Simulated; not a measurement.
Start of a relaxation of (MgO)6/(TiN)6 rock salt (001) superlattice on MgO:

```yaml
crystal:
  lattice:
    - [3.00776, 0.00000, 0.00000]
    - [0.00000, 3.00776, 0.00000]
    - [0.00000, 0.00000, 25.52165]
  atoms:
    - { symbol: Mg, position: [0.00000, 0.00000, 0.00000] }
    - { symbol: O, position: [0.50000, 0.50000, 0.00000] }
    - { symbol: Mg, position: [0.50000, 0.50000, 0.08333] }
    - { symbol: O, position: [0.00000, 0.00000, 0.08333] }
    - { symbol: Mg, position: [0.00000, 0.00000, 0.16667] }
    - { symbol: O, position: [0.50000, 0.50000, 0.16667] }
    - { symbol: Mg, position: [0.50000, 0.50000, 0.25000] }
    - { symbol: O, position: [0.00000, 0.00000, 0.25000] }
    - { symbol: Mg, position: [0.00000, 0.00000, 0.33333] }
    - { symbol: O, position: [0.50000, 0.50000, 0.33333] }
    - { symbol: Mg, position: [0.50000, 0.50000, 0.41667] }
    - { symbol: O, position: [0.00000, 0.00000, 0.41667] }
    - { symbol: Ti, position: [0.00000, 0.00000, 0.50000] }
    - { symbol: N, position: [0.50000, 0.50000, 0.50000] }
    - { symbol: Ti, position: [0.50000, 0.50000, 0.58333] }
    - { symbol: N, position: [0.00000, 0.00000, 0.58333] }
    - { symbol: Ti, position: [0.00000, 0.00000, 0.66667] }
    - { symbol: N, position: [0.50000, 0.50000, 0.66667] }
    - { symbol: Ti, position: [0.50000, 0.50000, 0.75000] }
    - { symbol: N, position: [0.00000, 0.00000, 0.75000] }
    - { symbol: Ti, position: [0.00000, 0.00000, 0.83333] }
    - { symbol: N, position: [0.50000, 0.50000, 0.83333] }
    - { symbol: Ti, position: [0.50000, 0.50000, 0.91667] }
    - { symbol: N, position: [0.00000, 0.00000, 0.91667] }
```

These are PBE (plane waves to 420 eV, PAW) values and carry that method's errors. Spin–orbit coupling is left out; the runs are not spin-polarised. Its k-point mesh 12×12×2, Fermi–Dirac width 0.05 eV.

Held fixed: cell quantities a, b, angles; free forces relaxed under 0.02 eV/Å.

Q: What does it relax into, and how much energy is released?

A: The energy falls by 0.266 eV, and the end has space group P4/nmm, which the start had and the run cannot lower.

```yaml
crystal:
  lattice:
    - [3.00776, 0.00000, 0.00000]
    - [0.00000, 3.00776, 0.00000]
    - [0.00000, 0.00000, 25.62822]
  atoms:
    - { symbol: Mg, position: [0.00000, 0.00000, 0.00069] }
    - { symbol: O, position: [0.50000, 0.50000, 0.00082] }
    - { symbol: Mg, position: [0.50000, 0.50000, 0.08384] }
    - { symbol: O, position: [0.00000, 0.00000, 0.08384] }
    - { symbol: Mg, position: [0.00000, 0.00000, 0.16684] }
    - { symbol: O, position: [0.50000, 0.50000, 0.16684] }
    - { symbol: Mg, position: [0.50000, 0.50000, 0.24983] }
    - { symbol: O, position: [0.00000, 0.00000, 0.24983] }
    - { symbol: Mg, position: [0.00000, 0.00000, 0.33282] }
    - { symbol: O, position: [0.50000, 0.50000, 0.33283] }
    - { symbol: Mg, position: [0.50000, 0.50000, 0.41598] }
    - { symbol: O, position: [0.00000, 0.00000, 0.41585] }
    - { symbol: Ti, position: [0.00000, 0.00000, 0.50502] }
    - { symbol: N, position: [0.50000, 0.50000, 0.50037] }
    - { symbol: Ti, position: [0.50000, 0.50000, 0.58465] }
    - { symbol: N, position: [0.00000, 0.00000, 0.58424] }
    - { symbol: Ti, position: [0.00000, 0.00000, 0.66568] }
    - { symbol: N, position: [0.50000, 0.50000, 0.66776] }
    - { symbol: Ti, position: [0.50000, 0.50000, 0.75099] }
    - { symbol: N, position: [0.00000, 0.00000, 0.74891] }
    - { symbol: Ti, position: [0.00000, 0.00000, 0.83202] }
    - { symbol: N, position: [0.50000, 0.50000, 0.83243] }
    - { symbol: Ti, position: [0.50000, 0.50000, 0.91165] }
    - { symbol: N, position: [0.00000, 0.00000, 0.91630] }
```
